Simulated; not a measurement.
Structures of equal composition on the (110) surface of germanium: C on one of 2 surface atoms, Cl on every dangling bond; C on one of 2 atoms under the surface, Cl on every dangling bond. The slabs share one bottom face, and each structure is named by its start. These are constructed structures in small cells; real faces may alloy, dewet or reconstruct in larger ones, and not all known structures of the face are among them. Slabs of about 15 Å, Fermi-Dirac smearing of 0.025 eV. Bottom of the slabs: built like the top, H on every dangling bond, free. Relaxed from the named starts with such symmetry as they have, on meshes of like density; energies extrapolated to zero smearing; spin only where a row says so; no spin-orbit coupling, no U. Brackets mark spin-polarised runs, whose order is one that fits the cell. Where a second, spin-polarised start was run, the lower counts.

Computed with PBE (plane waves to 420 eV, PAW).

Task: Order them by energy per 1x1 cell (lowest first) at the level PBE.

Result: C on one of 2 atoms under the surface, Cl on every dangling bond (0.000 eV (like top atoms buckled by 0.7 Å), no gap on the mesh), C on one of 2 surface atoms, Cl on every dangling bond (0.242 eV, a narrow gap of 0.10 eV by band count)
